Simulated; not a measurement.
Consider this model of liquid or glassy (it is in mid-quench) Si40O20. The frame is taken from the quench, at a set temperature of 1440 K (mean kinetic temperature of the ramp that ends there 1847 K), run with the CHGNet potential and a short-range wall. O atoms were pushed apart under 1.9 Å during the dynamics, to hinder bonds among them. The volume is set by the preparation, not predicted. It is a model cell: composition and starting density were chosen by hand, and all elements were melted together. Formal charges leave 120 electrons over. Levels lie close to the Fermi energy in this frame, and no moments were tried. The stretch lasted under a few ps.

```
CELL_PARAMETERS angstrom
     10.30533     0.00000     0.00000
      0.00000    10.30533     0.00000
      0.00000     0.00000    10.30533
ATOMIC_POSITIONS crystal
  Si 0.78731 0.54446 0.21454
  Si 0.02409 0.80656 0.74641
  Si 0.19132 0.27736 0.69496
  Si 0.07166 0.77819 0.52825
  Si 0.92117 0.53906 0.98896
  Si 0.29114 0.55662 0.78219
  Si 0.98816 0.79616 0.09467
  Si 0.59480 0.34993 0.60715
  Si 0.63472 0.52968 0.01784
  Si 0.53354 0.90540 0.24516
  Si 0.36151 0.15592 0.65021
  Si 0.95003 0.65399 0.34642
  Si 0.69241 0.82137 0.50336
  Si 0.21484 0.95422 0.17965
  Si 0.57295 0.09883 0.83951
  Si 0.01339 0.41007 0.36128
  Si 0.03888 0.38816 0.12701
  Si 0.70798 0.81080 0.70679
  Si 0.55985 0.26071 0.02825
  Si 0.35622 0.71943 0.94907
  Si 0.91854 0.61790 0.68135
  Si 0.12475 0.42098 0.53835
  Si 0.33893 0.82896 0.30537
  Si 0.44425 0.88145 0.48204
  Si 0.57590 0.84423 0.88758
  Si 0.32523 0.74051 0.62194
  Si 0.52808 0.62296 0.71374
  Si 0.46953 0.50297 0.39577
  Si 0.58112 0.70945 0.26382
  Si 0.84089 0.08936 0.34670
  Si 0.70220 0.11044 0.62543
  Si 0.32208 0.37707 0.16146
  Si 0.68361 0.81067 0.08582
  Si 0.00871 0.08164 0.71302
  Si 0.41636 0.62860 0.13897
  Si 0.79078 0.13408 0.14395
  Si 0.89233 0.88936 0.39505
  Si 0.11084 0.97797 0.45047
  Si 0.24447 0.58800 0.43869
  Si 0.63228 0.04353 0.42509
  O  0.63165 0.18433 0.13769
  O  0.93103 0.53148 0.83931
  O  0.13226 0.86506 0.07650
  O  0.72538 0.26927 0.62117
  O  0.43277 0.13839 0.77842
  O  0.07289 0.94791 0.80359
  O  0.90672 0.23603 0.08498
  O  0.25981 0.40158 0.77872
  O  0.37761 0.05060 0.51664
  O  0.85585 0.06952 0.71327
  O  0.59353 0.47675 0.49744
  O  0.83631 0.82961 0.03864
  O  0.38215 0.36032 0.31120
  O  0.01460 0.65450 0.03079
  O  0.40660 0.29460 0.04385
  O  0.61070 0.38405 0.93393
  O  0.45936 0.25708 0.55818
  O  0.18994 0.34642 0.09075
  O  0.06881 0.21716 0.76749
  O  0.07955 0.07174 0.57499
```

All values below come from PBE, scalar-relativistic without spin-orbit coupling (plane waves to 420 eV, PAW). Sampling: the zone centre alone; Fermi-Dirac width 0.1 eV; no spin polarisation. One k-point is coarse where levels lie close to the Fermi energy, as here: forces can move by some tenths of an eV/Å on a denser mesh.

Task: What static pressure (without the ions' kinetic part) does the frame have on this sampling and cutoff?

Result: 1.02 GPa

Task: Which atoms bear the largest forces, and how large is the r.m.s. force component?

Result: Si11 (6.78 eV/Å along [0.14, -0.05, -0.99]), Si29 (5.44 eV/Å along [0.32, -0.91, 0.27]), Si10 (4.87 eV/Å along [0.07, 0.97, -0.21]), Si19 (4.80 eV/Å along [-0.27, 0.01, -0.96]), Si32 (4.70 eV/Å along [0.95, 0.32, 0.00]), Si8 (4.56 eV/Å along [-0.86, 0.50, -0.02]), O42 (4.13 eV/Å along [-0.17, 0.01, -0.99]), Si31 (3.90 eV/Å along [0.39, -0.41, 0.82]). The r.m.s. component is 1.55 eV/Å.
